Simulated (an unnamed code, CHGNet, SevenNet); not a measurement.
BaO₂ (I4/mmm, No. 139): properties by level of theory

```csv
level (code),lattice constant a (Å),c axis length (Å)
CHGNet 0.3.0,…,6.965
SevenNet-l3i5,3.866,…
PBEsol (unnamed code),…,…
PBE-D4 (unnamed code),…,6.851
HSE06 (unnamed code),3.805,6.861
```

Q: What belongs in the gaps?

A: 
- CHGNet 0.3.0, lattice constant a (Å): 3.869
- SevenNet-l3i5, c axis length (Å): 6.976
- PBEsol (unnamed code), lattice constant a (Å): 3.774
- PBEsol (unnamed code), c axis length (Å): 6.754
- PBE-D4 (unnamed code), lattice constant a (Å): 3.810

The unnamed code's density-functional and Hartree–Fock values are scalar-relativistic unless marked +SOC, with PAW data made under PBE.

Computed values are for the static lattice.
